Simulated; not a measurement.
# Cs: element substitutions

Consider Cs in the bcc (W type) structure (space group Im-3m, No. 229).

```yaml
crystal:
  lattice:
    - [-3.00531, 3.00531, 3.00531]
    - [3.00531, -3.00531, 3.00531]
    - [3.00531, 3.00531, -3.00531]
  atoms:
    - { symbol: Cs, position: [0.00000, 0.00000, 0.00000] }
```

Each row replaces one element on all its sites; cell and atoms are relaxed.

Levels (PAW): PBEsol (420 eV, spin-orbit coupling left out); r2SCAN (500 eV, without spin-orbit coupling).

Pressures by level, all at the geometries relaxed with PBEsol:

```json
[
 {"case": "base", "PBEsol": "0.0 GPa", "r2SCAN": "0.3 GPa"},
 {"case": "Cs → Na", "PBEsol": "0.0 GPa", "r2SCAN": "0.3 GPa"},
 {"case": "Cs → La", "PBEsol": "0.0 GPa", "r2SCAN": "2.8 GPa"}
]
```

Single points use the geometry relaxed with PBEsol. Their cutoffs differ, which shifts pressures a little. Whether these cells are dynamically stable was not tested. For La in this form, whether it has been made was not checked. All final runs are without spin polarisation. This is not the structure that La has at room temperature and ambient pressure.
